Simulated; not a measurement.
Y_Ga+V_N in wurtzite GaN (the name describes the start): one set of geometries, relaxed with PBE, evaluated (PAW, plane waves to 420 eV, 500 eV under r2SCAN) with PBE, r2SCAN.

Set-up: 96-site cell; 2×2×2 shifted k-points; start: the Ga site; N 1.98 Å away, along c; not converged in cell size; relaxed from one start, so a lower configuration may exist; flagged in the runs: a host whose relaxation on this sampling wasn't shown to rest, a strain field that reaches the edge of the cell.

| quantity | PBE | r2SCAN |
|---|---|---|
| host gap (eV) | 1.71 | ? |
| ε(+2/+1) above the VBM (eV) | not bound | not settled |
| ε(+1/0) above the VBM (eV) | not bound | not settled |
| ε(0/−1) above the VBM (eV) | not bound | not settled |

Question: Given the lower rungs, what does r2SCAN give?

Answer: 
- host gap (eV), r2SCAN: 2.12

"Not bound" means that the carrier spreads over host band states in this cell; a shallow level, bound over tens of ångströms, can't be resolved here.

The program is a first-principles code.
